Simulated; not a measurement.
CdS (P6_3mc), PBEsol, rigid bands: N_c = 1.13e18 cm⁻³ at 300 K and an electron conductivity mass of 0.127 mₑ along z (a = (4.12, 0.00, 0.00) Å; b = (-2.06, 3.57, 0.00) Å; c = (0.00, 0.00, 6.71) Å).

Question: For 1e16 electrons per cm³ at 300 K, place the Fermi level, estimate the Seebeck coefficient of a parabolic band with constant τ, and give mobility and conductivity for τ = 5 fs.

Answer: The level lies k_BT ln(N_c/n) = 0.122 eV below the conduction-band minimum. S ≈ −(k_B/e)[ln(N_c/n) + 5/2] = -623 μV/K, against -620 μV/K from the full bands (mean over directions). μ = eτ/m = 69.2 cm²/(V·s) and σ = neμ = 0.111 S/cm. τ is assumed, not computed.

Band transport and this doping are assumed; polarons and phonon drag are left out. Spin-orbit coupling is left out.
